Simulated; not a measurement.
**HfO2 under a change: pressure 0.7 GPa**

Base system: HfO$_{2}$ (space group P4_2/nmc, No. 137; a = 3.604 Å, c = 5.264 Å).

The change: cell and atoms relaxed at a pressure of 0.7 GPa.

Method: PBE (plane waves to 420 eV, PAW, spin-orbit coupling left out). Γ-centred 9×9×6 mesh, Fermi–Dirac width 0.05 eV.

The volume per atom drops by 0.05 Å³, from 11.40 Å³ to 11.35 Å³ and the density increases by 0.04 g/cm³ (10.22 g/cm³ → 10.26 g/cm³). The lattice parameter a falls by 0.0035 Å to 3.601 Å and the shortest interatomic distance remains 2.069 Å. The band gap stays 4.67 eV and the gap character remains indirect, Z → Γ. The smallest direct gap remains 4.73 eV and the width of the top valence band hardly moves (0.94 eV against 0.95 eV). The electron mass remains 1.0 mₑ along c, 0.88 mₑ across (at Γ).

Final structure:

```yaml
crystal:
  lattice:
    - [3.60092, 0.00000, 0.00000]
    - [0.00000, 3.60092, 0.00000]
    - [0.00000, 0.00000, 5.25299]
  atoms:
    - { symbol: Hf, position: [0.00000, 0.00000, 0.00000] }
    - { symbol: Hf, position: [0.50000, 0.50000, 0.50000] }
    - { symbol: O, position: [0.00000, 0.50000, 0.19414] }
    - { symbol: O, position: [0.00000, 0.50000, 0.69414] }
    - { symbol: O, position: [0.50000, 0.00000, 0.30586] }
    - { symbol: O, position: [0.50000, 0.00000, 0.80586] }
```

Cost of the whole job for the changed cell (relaxation, final SCF and bands): about 110 core-seconds (a rough figure).

Spin-orbit coupling, missing from the scalar runs, can matter with Hf. Load acts through the strain it causes; cell and atoms are relaxed under it. Masses are band curvatures over ±0.01 Å⁻¹ around the edge. Stability against distortions was not tested. This is not the structure that HfO2 has at room temperature and ambient pressure.

The program is an electronic-structure code.
